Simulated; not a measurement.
Input and output of a zone-centre phonon calculation for CaC2 (I4/mmm, 3 atoms in the cell).

Level of theory: LDA (PW92), default PAW files made with PBE (plane waves).

```
CELL_PARAMETERS angstrom
     -1.94397     1.94397     3.21812
      1.94397    -1.94397     3.21812
      1.94397     1.94397    -3.21812
ATOMIC_POSITIONS crystal
  Ca 0.00000 0.00000 0.00000
  C  0.59789 0.59789 0.00000
  C  0.40211 0.40211 0.00000
```

Reference input (self-consistent single point, DFT, LDA (PW92), plane waves, default PAW files made with PBE): basis.ecutwfc = 420 eV; kpoints.mp_grid.grid = 9 9 9; hamiltonian.xc = lda; hamiltonian.pseudopotentials = {kind: paw} (the program's default PAW files); scf.occupations.method = fermi_dirac; scf.occupations.width = 0.05 eV. This run's input differs from it in these lines:

```diff
@@ -21,8 +21,9 @@
   occupations:
-    method: fermi_dirac
-    width: 0.05
-output:
-  forces: true
-  eigenvalues: true
-  stress: true
+    method: fixed
+  convergence:
+    dr2_threshold: 1.0e-07 eV
+phonons:
+  method: dfpt
+  dielectric: true
+  rigid_motions: translations
```

The program printed (abridged):

```
SCF iter   1: F=—  HF=-2258.264505 eV  |F-HF|=—  |Δ(HF+E_count)|=         —  Δρ=7.05e-3  dr2=2.60e-2  ethr=1.77e-3  ⟨swp⟩=4.2  Hψ=14382  notcnv=0  defer=110
all-band conjugate gradients solve this SCF's bands
preconditioner: auto → none
SCF iter   2: F=—  HF=-2258.254830 eV  |F-HF|=—  |Δ(HF+E_count)|=   9.68e-3  Δρ=2.98e-3  dr2=1.88e-3  ethr=1.44e-4  ⟨swp⟩=2.1  Hψ=5357  notcnv=0  defer=408
SCF iter   3: F=—  HF=-2258.254167 eV  |F-HF|=—  |Δ(HF+E_count)|=   6.63e-4  Δρ=1.20e-3  dr2=3.68e-4  ethr=1.05e-5  ⟨swp⟩=2.9  Hψ=4692  notcnv=0  defer=408
SCF iter   4: F=—  HF=-2258.254036 eV  |F-HF|=—  |Δ(HF+E_count)|=   1.31e-4  Δρ=2.09e-4  dr2=1.55e-5  ethr=2.04e-6  ⟨swp⟩=2.0  Hψ=3792  notcnv=0  defer=108
SCF iter   5: F=—  HF=-2258.254030 eV  |F-HF|=—  |Δ(HF+E_count)|=   6.08e-6  Δρ=2.30e-5  dr2=1.65e-7  ethr=8.58e-8  ⟨swp⟩=2.2  Hψ=3736  notcnv=0  defer=2
SCF iter   6: F=-2258.254030 eV  HF=-2258.254030 eV  |F-HF|=5.84e-9  |Δ(HF+E_count)|=   5.93e-8  Δρ=4.34e-6  dr2=8.16e-9  ethr=5.56e-10  ⟨swp⟩=10.8  Hψ=20822  notcnv=0
SCF 1 converged in 6 iterations: F = -2258.254030 eV  dr2 = 8.16e-9
DFPT response loops at Γ: preconditioner auto → none (the input reference at scf.mixing.eps_inf says where Resta's filter doesn't serve); β = 0.50 …
── the response to a field inside a basis, on 10×10×10 k-points: an SCF that follows is theirs, and a resumed run solves both again ──
Crystal: 3 atoms, lattice volume = 48.645 Å³
Bands: 10, of which v1, the nominal top of the filled ones, is band 9 counted from 1 (8 counted from 0)
k-points: 99 of 1000
Initial density: handed on by an earlier stage of this run
Initial wavefunctions: pseudopotential atomic-orbital guess (no wavefunctions were taken with the density)
Eigensolver: Dense (99 Hₖ)
   [... lines left out ...]
Free energy (F): -2258.254030 eV
Fermi energy:    4.502737 eV
   [... lines left out ...]
        271.36      1             6.3936
        308.04      2             0.0000
        377.25      1             8.6066
       1844.66      1             0.0000
  optical modes at Γ + LO–TO along q̂ = [0.0000, 0.0000, 1.0000]:
      ω (cm⁻¹)  modes    IR ((D/Å)²/amu)
        200.94      2            17.2133
        308.04      2             0.0000
        364.54      1             6.3936
       1844.66      1             0.0000
```

The run's two self-consistent cycles took 10 iterations in all, 6 of them in the first.

Summary of the result:
```
Property                                                                                                                  Result
----------------------------------------------------------------------------------------  --------------------------------------
Free energy E − TS (on the zero of these files)                                                                    -2258.2540 eV
Top of the valence band (on the code's own zero)                                                                         4.50 eV
Gap on the k-point mesh                                                                                                  1.25 eV
Zone-centre frequencies (cm⁻¹; negative means imaginary)                                  0, 0, 0, 201, 201, 271, 308, 308, 1845
ε∞ from the response to a field, solved inside a basis on 10×10×10 k-points (xx, yy, zz)                        3.70, 3.70, 4.73
Born charges at this mesh (mean of the diagonal, e)                                                    Ca 2.26, C -1.13, C -1.13
```

The starting cell comes from a database of computed structures (which also holds hypothetical and non-ambient phases and stackings), without a prior relaxation at this level. Its lattice was rescaled by up to half a per cent. The frequencies listed for the zone centre hold no LO-TO term.

Cost on one core of a shared machine: roughly 2 min.

Keys are those of the program.
